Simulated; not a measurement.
**A computed series for hypothetical R3m AlZnInO4: pressure series**

Consider AlZnInO₄ (space group R3m, No. 160; a hypothetical phase, not in the database extracts checked).

```
AlZnInO4
1.0
    1.64617     0.95042     8.64071
   -1.64617     0.95042     8.64071
    0.00000    -1.90083     8.64071
In Al Zn O
1 1 1 4
Direct
  0.99549   0.99549   0.99549
  0.21287   0.21287   0.21287
  0.78167   0.78167   0.78167
  0.13956   0.13956   0.13956
  0.87958   0.87958   0.87958
  0.28597   0.28597   0.28597
  0.70485   0.70485   0.70485
```

Cell and atoms are relaxed at each pressure.

Levels (PAW): PBE (420 eV, without spin-orbit coupling); PBEsol (420 eV, no spin-orbit coupling).

The base cell above is that of PBE; each level relaxes its own structures.

```
case              lattice parameter a, PBE  lattice parameter a, PBEsol
----------------  ------------------------  ---------------------------
pressure 0.3 GPa                   3.290 Å                   (withheld)
pressure 0.7 GPa                   3.287 Å                      3.252 Å
pressure 1.5 GPa                   3.282 Å                   (withheld)
pressure 3 GPa                     3.272 Å                      3.238 Å
```

Problem. Complete the table.

Solution. 
- pressure 0.3 GPa, lattice parameter a, PBEsol: 3.254 Å
- pressure 1.5 GPa, lattice parameter a, PBEsol: 3.247 Å

PBE lies above PBEsol in every row, by 0.034 Å to 0.036 Å. They put the cases in the same order.

Load acts through the strain it causes; cell and atoms are relaxed under it. Stability against distortions was not tested.
